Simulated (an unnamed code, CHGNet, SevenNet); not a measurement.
LaC2 (I4/mmm, No. 139): properties by level of theory

| level (code) | lattice parameter a (Å) | c axis length (Å) |
|---|---|---|
| CHGNet-r²SCAN | 3.949 | 6.566 |
| SevenNet-0 | 3.952 | 6.578 |
| SevenNet-l3i5 | 3.949 | 6.578 |
| PBEsol (unnamed code) | 3.891 | 6.529 |
| PBE-D3(BJ) (unnamed code) | 3.913 | 6.541 |

The unnamed code's density-functional and Hartree–Fock values are scalar-relativistic unless marked +SOC, with PAW data made under PBE.

Static lattice: no zero-point or thermal effects.

The unnamed code is a program for electronic structure.
